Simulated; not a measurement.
N on the 1x1 (100) surface of rock-salt TiC (cut with top plane C + Ti), one in a 2x2 cell, energies for each (37.6 Å²). Energies are against ½ N2(g), without zero-point or thermal terms; each row is named by its start. The relaxations kept the symmetry of the start, which holds N sideways on the top and hollow sites, so these need not be minima; from the bridge it could slide along the C-Ti line.

The numbers are results of PBE (plane waves to 420 eV, PAW), not measurements.

### Question
Which site binds most strongly?
A. top C
B. bridge C-Ti (span 2.2 Å)
C. top Ti
D. hollow C-C-Ti-Ti

### Answer
B, bridge C-Ti (span 2.2 Å). Adsorption energies: bridge C-Ti (span 2.2 Å) -0.01 eV; top C 0.23 eV; hollow C-C-Ti-Ti 0.63 eV; top Ti 4.49 eV.
